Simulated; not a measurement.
ZnGeP2, response to strain

Consider ZnGeP2 in the chalcopyrite structure (space group I-42d, No. 122; a = 5.500 Å, c = 10.845 Å). Axes: x, y, z lie along a, b, c of the conventional cell.

Strains are applied to the cell and any free atomic positions relax; under biaxial strain the out-of-plane vector relaxes too.

Levels (PAW, earlier PAW set): PBE (420 eV, without spin-orbit coupling); PBEsol (420 eV, spin-orbit coupling left out).

The base cell above is that of PBE; each level relaxes its own structures.

Notes on the quantities. energy relative to the base: free energy F.

| case | energy relative to the base, PBE | energy relative to the base, PBEsol |
|---|---|---|
| biaxial strain −1.90 %, plane normal [001], relaxed out of plane | +6.1 meV/atom | ? |
| biaxial strain −0.56 %, plane normal [001], relaxed out of plane | +0.5 meV/atom | ? |
| tensor shear ε_yz = +0.96 % | +1.5 meV/atom | +1.5 meV/atom |

Complete the table.


- biaxial strain −1.90 %, plane normal [001], relaxed out of plane, energy relative to the base, PBEsol: +6.2 meV/atom
- biaxial strain −0.56 %, plane normal [001], relaxed out of plane, energy relative to the base, PBEsol: +0.5 meV/atom

The two levels nearly agree in all three cases. They put the cases in the same order.

Stability against distortions was not tested.
